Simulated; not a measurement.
A bare Os wire along [11-20], 9 atoms a period, off equilibrium:

```
CELL_PARAMETERS angstrom
     17.00000     0.00000     0.00000
      0.00000    15.50000     0.00000
      0.00000     0.00000     2.75000
ATOMIC_POSITIONS crystal
  Os 0.33656 0.35968 0.00000
  Os 0.33656 0.64032 0.00000
  Os 0.38326 0.50000 0.50000
  Os 0.47665 0.35968 0.50000
  Os 0.47665 0.64032 0.50000
  Os 0.52335 0.50000 0.00000
  Os 0.61674 0.35968 0.00000
  Os 0.61674 0.64032 0.00000
  Os 0.66344 0.50000 0.50000
```

Level of theory: PBE (plane waves to 420 eV, PAW). Mesh 1×1×22. No spin polarisation, so a magnetic state wasn't tested. One-dimensional cell, images about 11 Å apart. An idealised model, cut from the bulk lattice. Values not marked SOC lack spin–orbit coupling. Fermi–Dirac width 0.05 eV.

Problem. What forces act on the atoms (eV/Å, in the order given)?

Solution. 
| atom | Fx | Fy | Fz |
|---|---|---|---|
| Os1 | 2.825 | 1.773 | 0.000 |
| Os2 | 2.825 | -1.773 | 0.000 |
| Os3 | -0.812 | 0.000 | 0.000 |
| Os4 | -0.490 | 0.774 | 0.000 |
| Os5 | -0.490 | -0.774 | 0.000 |
| Os6 | 0.437 | 0.000 | 0.000 |
| Os7 | -1.440 | 1.985 | 0.000 |
| Os8 | -1.440 | -1.985 | 0.000 |
| Os9 | -1.414 | 0.000 | 0.000 |
